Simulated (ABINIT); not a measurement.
Worked example: self-consistent single point of Hf (P6_3/mmc, 2 atoms in the cell) in ABINIT.

Method of the run: PBE, norm-conserving pseudopotentials (PseudoDojo nc-sr-05 PBE standard) (plane waves; ABINIT 10.0.3).

The change in words: the bulk crystal; ngkpt: 6 6 1 → 17 17 9. Reference geometry, an unrelaxed two-layer (001) slab with vacuum:
```
Hf
1.0
    3.20595     0.00000     0.00000
   -1.60298     2.77643     0.00000
    0.00000     0.00000    16.53760
Hf
2
Direct
  0.66667   0.33333   0.42328
  0.33333   0.66667   0.57672
```

Reference input (self-consistent single point, DFT, PBE, plane waves, norm-conserving pseudopotentials (PseudoDojo nc-sr-05 PBE standard)): pseudos = [Hf.upf]; ecut = 789 eV; ixc = 11; occopt = 3; tsmear = 0.1 eV; ngkpt = 6 6 1; nshiftk = 1; shiftk = 0 0 0; potentials = PseudoDojo nc-sr-05 PBE standard; nband = 17; kptopt = 1; nstep = 50. This run's input differs from it in these lines:

```diff
@@ -3,6 +3,6 @@
 pseudos "Hf.upf"
-acell 3.2059499173 3.2059499173 16.5375960000 Angstrom
+acell 3.2059499173 3.2059499173 5.0752500000 Angstrom
 rprim
-         1.0000000000    0.0000000060    0.0000000000
-        -0.5000000052    0.8660254008    0.0000000000
+         0.5000000000   -0.8660254038    0.0000000000
+         0.5000000000    0.8660254038    0.0000000000
          0.0000000000    0.0000000000    1.0000000000
@@ -13,4 +13,4 @@
 xred
-         0.6666666667    0.3333333333    0.4232780000
-         0.3333333333    0.6666666667    0.5767220000
+         0.3333333333    0.6666666667    0.2500000000
+         0.6666666667    0.3333333333    0.7500000000
 ecut 789 eV
@@ -21,3 +21,3 @@
 kptopt 1
-ngkpt 6 6 1
+ngkpt 17 17 9
 nshiftk 1
```

The program printed (abridged):

```
--- !BeginCycle
solver: {iscf: 7, nstep: 50, nline: 4, wfoptalg: 0, }
tolerances: {toldfe: 1.00E-09, }
...

     iter   Etot(hartree)      deltaE(h)  residm     vres2
 ETOT  1  -112.77736286421    -1.128E+02 1.303E-01 1.700E+01
 ETOT  2  -112.82829010134    -5.093E-02 2.175E-02 3.622E-01
 ETOT  3  -112.82840197586    -1.119E-04 4.220E-03 2.616E-03
 ETOT  4  -112.82840265047    -6.746E-07 4.459E-03 1.022E-05
 ETOT  5  -112.82840265626    -5.784E-09 8.952E-04 1.800E-07
 ETOT  6  -112.82840265645    -1.946E-10 1.190E-03 5.325E-09
 ETOT  7  -112.82840265646    -1.170E-11 5.461E-04 2.081E-11
 At SCF step    7, etot is converged :
  for the second time, diff in etot=  1.170E-11 < toldfe=  1.000E-09

 Cartesian components of stress tensor (hartree/bohr^3)
  sigma(1 1)=  5.60737803E-06  sigma(3 2)=  0.00000000E+00
  sigma(2 2)=  5.60737763E-06  sigma(3 1)=  0.00000000E+00
  sigma(3 3)=  5.92187646E-06  sigma(2 1)=  0.00000000E+00

 ----iterations are completed or convergence reached----

 reduced coordinates (array xred) for    2 atoms
       0.333333333333      0.666666666667      0.250000000000
       0.666666666667      0.333333333333      0.750000000000
 cartesian forces (eV/Angstrom) at end:
    1      0.00000000000000     0.00000000000000    -0.00000000000000
    2     -0.00000000000000    -0.00000000000000    -0.00000000000000
 frms,max,avg= 6.9821861E-27 9.1418275E-27   0.000E+00  0.000E+00  0.000E+00 e/A
   [... lines left out ...]
 Fermi (or HOMO) energy (eV) =  10.53761   Average Vxc (eV)= -11.67094
   [... lines left out ...]
total_energy        : -1.12828402656462E+02
total_energy_eV     : -3.07021697499562E+03
band_energy         : -1.39065533518699E+01
...

-Cartesian components of stress tensor (GPa)         [Pressure= -1.6806E-01 GPa]
- sigma(1 1)=  1.64974730E-01  sigma(3 2)=  0.00000000E+00
- sigma(2 2)=  1.64974718E-01  sigma(3 1)=  0.00000000E+00
- sigma(3 3)=  1.74227591E-01  sigma(2 1)=  0.00000000E+00

 Calculation completed.
```

The run converged in 7 iterations. Against the reference slab the free energy drops by 1.01 eV/atom, mostly because the bulk has no surfaces, and the largest force goes from 1.101 to 0.000 eV/Å, which symmetry requires in the bulk crystal.

The starting cell has typed, rounded lattice constants, without a prior relaxation at this level. Its lattice was rescaled by up to half a per cent.

Cost on one core of a shared machine: roughly 4 min.
